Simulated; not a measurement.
Start of a relaxation of a bare Mo wire along [111], 7 atoms a period:

```
CELL_PARAMETERS angstrom
     16.50000     0.00000     0.00000
      0.00000    15.50000     0.00000
      0.00000     0.00000     2.73664
ATOMIC_POSITIONS crystal
  Mo 0.34363 0.50000 0.33333
  Mo 0.42181 0.35584 0.66667
  Mo 0.42181 0.64416 0.66667
  Mo 0.50000 0.50000 0.00000
  Mo 0.57819 0.35584 0.33333
  Mo 0.57819 0.64416 0.33333
  Mo 0.65637 0.50000 0.66667
```

Computed with PBE (plane waves to 420 eV, PAW). Mesh 1×1×22. No spin polarisation, so a magnetic state wasn't tested. It repeats along c; a and b span vacuum. An idealised model, cut from the bulk lattice. Values not marked SOC lack spin–orbit coupling. Fermi–Dirac width 0.05 eV. Atoms and the period are free.

Problem. What does it relax into, and how much energy is released?

Solution. The free energy falls by 1.208 eV a period.

```
CELL_PARAMETERS angstrom
     16.50000     0.00000     0.00000
      0.00000    15.50000     0.00000
      0.00000     0.00000     2.66367
ATOMIC_POSITIONS crystal
  Mo 0.35129 0.50000 0.37012
  Mo 0.42564 0.36290 0.62990
  Mo 0.42564 0.63710 0.62990
  Mo 0.50000 0.50000 0.00000
  Mo 0.57436 0.36290 0.37010
  Mo 0.57436 0.63710 0.37010
  Mo 0.64871 0.50000 0.62988
```
